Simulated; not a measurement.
Impurities on the Al site of zinc-blende AlP. The bounds on chemical potentials count only the phases computed here; "not settled" covers levels within 0.1 eV of a band edge and carriers that are partly localised.

Level of theory: PBE, PAW (plane waves to 420 eV). Details: 64-site cell; 2×2×2 shifted k-points; host gap 1.63 eV; charged states image-corrected; no Hubbard U; energies good to tenths of an eV; flagged in the runs: for some of the defects a doubtful potential alignment.

```json
[
 {"impurity": "Cu", "neighbours in the neutral state (Å)": "P 2.33, P 2.33, P 2.33, P 2.33", "moment (μB)": "2.0", "E_f of the neutral state (eV; limit and bounding phases)": "–", "levels above the VBM (eV)": "not settled"},
 {"impurity": "Cr", "neighbours in the neutral state (Å)": "P 2.36, P 2.36, P 2.36, P 2.36", "moment (μB)": "3.0", "E_f of the neutral state (eV; limit and bounding phases)": "–", "levels above the VBM (eV)": "not settled"},
 {"impurity": "Si", "neighbours in the neutral state (Å)": "P 2.31, P 2.31, P 2.31, P 2.31", "moment (μB)": "fractional", "E_f of the neutral state (eV; limit and bounding phases)": "–", "levels above the VBM (eV)": "shallow donor"},
 {"impurity": "Ga", "neighbours in the neutral state (Å)": "P 2.39, P 2.39, P 2.39, P 2.39", "moment (μB)": "not spin-polarised", "E_f of the neutral state (eV; limit and bounding phases)": "0.02 (P-rich, zinc-blende GaP)", "levels above the VBM (eV)": "none in the gap"},
 {"impurity": "B", "neighbours in the neutral state (Å)": "P 2.09, P 2.09, P 2.09, P 2.09", "moment (μB)": "not spin-polarised", "E_f of the neutral state (eV; limit and bounding phases)": "1.96 (Al-rich, B6P (R-3m))", "levels above the VBM (eV)": "none in the gap"},
 {"impurity": "Mn", "neighbours in the neutral state (Å)": "P 2.37, P 2.37, P 2.37, P 2.37", "moment (μB)": "4.0", "E_f of the neutral state (eV; limit and bounding phases)": "3.17 (Al-rich, MnAl12 (Im-3))", "levels above the VBM (eV)": "not settled"},
 {"impurity": "Ge", "neighbours in the neutral state (Å)": "P 2.44, P 2.44, P 2.44, P 2.44", "moment (μB)": "1.0", "E_f of the neutral state (eV; limit and bounding phases)": "–", "levels above the VBM (eV)": "donor, depth not settled"}
]
```

Deep levels: none settled, though Cu and Mn gave candidates well inside the gap. Shallow donors: Si. Shallow acceptors: none. No level in the gap: Ga, B. Not decided here: Cu, Cr, Mn, and the depth of the donor Ge, which has one valence electron more than Al.
